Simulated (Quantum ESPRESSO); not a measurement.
Input and output of a relaxation of the atoms for TaN (P-62m, lowered to P31m in the input by moving one Ta atom; 6 atoms in the cell) (Quantum ESPRESSO).

Computed with LDA (PZ), PSlibrary ultrasoft (LDA) pseudopotentials (plane waves; Quantum ESPRESSO 7.5).

Input:

```fortran
&control
   calculation = 'relax'
   prefix = 'run'
   outdir = './out'
   pseudo_dir = './'
   forc_conv_thr = 3.9e-05
/
&system
   ibrav = 0
   nat = 6
   ntyp = 2
   ecutwfc = 50
   ecutrho = 350
   occupations = 'smearing'
   smearing = 'fd'
   degauss = 0.0073499
/
&electrons
   conv_thr = 1.0d-10
/
&ions
/
ATOMIC_SPECIES
Ta   180.9479  Ta.pz-spn-rrkjus_psl.1.0.0.UPF
N     14.0070  N.pz-n-rrkjus_psl.1.0.0.UPF
ATOMIC_POSITIONS angstrom
Ta    0.00000000    0.00000000    0.14999897
Ta    0.00000000    3.02216412    1.46466200
Ta    2.61727090    1.51108206    1.46466200
N     2.05398186    0.00000000    0.00000000
N     1.59027997    2.75444571    0.00000000
N    -1.02699093    1.77880047    0.00000000
K_POINTS automatic
4 4 5  0 0 0
CELL_PARAMETERS bohr
   9.89185039     0.00000000     0.00000000
  -4.94592519     8.56659373     0.00000000
   0.00000000     0.00000000     5.53562009
```

Output (repeated stretches shortened):

```
     Self-consistent Calculation

     iteration #  1     ecut=    50.00 Ry     beta= 0.70

     total energy              =    -482.09188387 Ry
     estimated scf accuracy    <       1.70783664 Ry

     iteration #  2     ecut=    50.00 Ry     beta= 0.70

     total energy              =    -482.27014285 Ry
     estimated scf accuracy    <       3.95932926 Ry

     iteration #  3     ecut=    50.00 Ry     beta= 0.70

     total energy              =    -482.98062542 Ry
     estimated scf accuracy    <       0.05632560 Ry

   [... 8 blocks of this kind left out ...]

     iteration # 12     ecut=    50.00 Ry     beta= 0.70

     total energy              =    -483.00348718 Ry
     estimated scf accuracy    <          1.1E-09 Ry

     iteration # 13     ecut=    50.00 Ry     beta= 0.70
     End of self-consistent calculation

     the Fermi energy is    18.8756 ev

!    total energy              =    -483.00348718 Ry
     estimated scf accuracy    <          1.5E-11 Ry
     smearing contrib. (-TS)   =      -0.00333349 Ry
     internal energy E=F+TS    =    -483.00015369 Ry

     convergence has been achieved in  13 iterations

   [... lines left out ...]
     Total force =     0.075520     Total SCF correction =     0.000002
     the Fermi energy is    18.8723 ev
!    total energy              =    -483.01312982 Ry
     Total force =     0.000255     Total SCF correction =     0.000000
   [... lines left out ...]
     Energy error            =      1.9E-07 Ry
     Gradient error          =      1.4E-04 Ry/Bohr

     bfgs failed after   9 scf cycles and   6 bfgs steps, convergence not achieved
     (criteria: energy <  1.0E-04 Ry, force <  3.9E-05 Ry/Bohr)

     End of BFGS Geometry Optimization

     Final energy             =    -483.0131298180 Ry

     File ./out/run.bfgs deleted, as requested
Begin final coordinates

ATOMIC_POSITIONS (angstrom)
Ta              -0.0000000000       -0.0000000000        0.0250154914
Ta               0.0000000000        3.0221641200        1.4896793961
Ta               2.6172709000        1.5110820600        1.4896793961
N                2.0458521237        0.0000000000        0.0249828955
N                1.5943448381        2.7614862681        0.0249828955
N               -1.0229260619        1.7717599119        0.0249828955
End final coordinates

   JOB DONE.
```

The relaxation ended unconverged. 

The starting cell comes from a database of computed structures (which also holds hypothetical and non-ambient phases and stackings), without a prior relaxation at this level. Its lattice was rescaled by up to half a per cent. For this run, on top of that: one atom moved by 0.15 angstrom.

Cost on one core of a shared machine: roughly 90 s.
